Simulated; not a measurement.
```xyz
23
Lattice="3.8943 -0.0003 0.0279 0.0000 3.8942 0.0183 -0.7605 -0.1681 31.8152" Properties=species:S:1:pos:R:3 pbc="T T T"
Ga    -0.4061     0.3169     3.5091
Ga     1.5605     2.2765     0.7673
Ga    -0.4514     0.2924     9.0142
Ga     1.5203     2.2517     6.2856
Ga     0.2332     0.2555    14.5895
Ga     1.4839     2.2277    11.7884
P     -0.3965     2.2703     2.1389
P     -0.4366     2.2458     7.6585
P      1.5311     0.3110     4.9108
P     -0.4740     2.2146    13.1995
P      1.4877     0.2867    10.4133
Si     2.8854     2.1783    17.4930
Si     0.9466     2.1907    16.1090
Si     0.8904     0.2172    20.1929
Si     2.8465     0.2245    18.8500
Si     2.8180     2.1514    22.9343
Si     0.8803     2.1578    21.5604
Si     0.8505     0.1922    25.6297
Si     2.8073     0.1979    24.2844
Si     2.7786     2.1271    28.3708
Si     0.8411     2.1331    27.0000
Si     0.8087     0.1683    31.0659
Si     2.7657     0.1738    29.7377
```

The first 11 atoms are the substrate (GaP-zb), the rest the film (Si).

Levels used, each named beside its values: PBE (plane waves to 420 eV, PAW); HSE06 (plane waves to 420 eV, PAW). Geometries and values that name no level are of the first. No spin–orbit coupling; PBE gaps are too small against experiment. Its k-point mesh 6×6×1, Fermi–Dirac width 0.05 eV. HSE06 ran on meshes of its own (6×6×6, 3×3×3); its edges and gaps are taken over the mesh and over extra points off it, mostly where PBE has its edges.

Q: Describe the bonding at the interfaces and give the band alignment.

A: A periodic stack without vacuum, silicon (0 0 1) on zinc-blende GaP (0 0 1) (film strained to the substrate, started from cuts of the bulks and a machine-learned relaxation; metallic at this level, with no gap by band count; slabs Ga6P5 and Si12, which can lie off the formulas): substrate slab Ga6P5, film Si12, surface cells [[1, 0], [1, 1]] and [[1, 0], [1, 1]], film strained by +0.7 and +0.7 %, outermost planes Ga/Ga and Si/Si as cut, which need not be the usual terminations and can put a slab off its formula.
* **interface area**: 15.2 Å²
* **period**: 31.82 Å
* **heights between the nearest atoms of the two slabs at the two interfaces**: 1.51 and 1.51 Å
* **Ga–Si contacts across the interfaces within 1.22 times the sum of covalent radii**: 4, mean 2.51 Å
* **valence offset, film less substrate (PBE, at the middle of a substrate layer that carries a field)**: +0.28 eV
* **valence offset, film less substrate (HSE06 edges on the PBE line-up, at the middle of a substrate layer that carries a field)**: +0.37 eV
* **conduction offset (HSE06 edges on the PBE line-up, at the middle of a substrate layer that carries a field)**: -0.93 eV
* **spin-polarised check at this geometry**: falls back to no moment
* **slope of the mean potential energy in the substrate**: -4.6 MV/cm × e
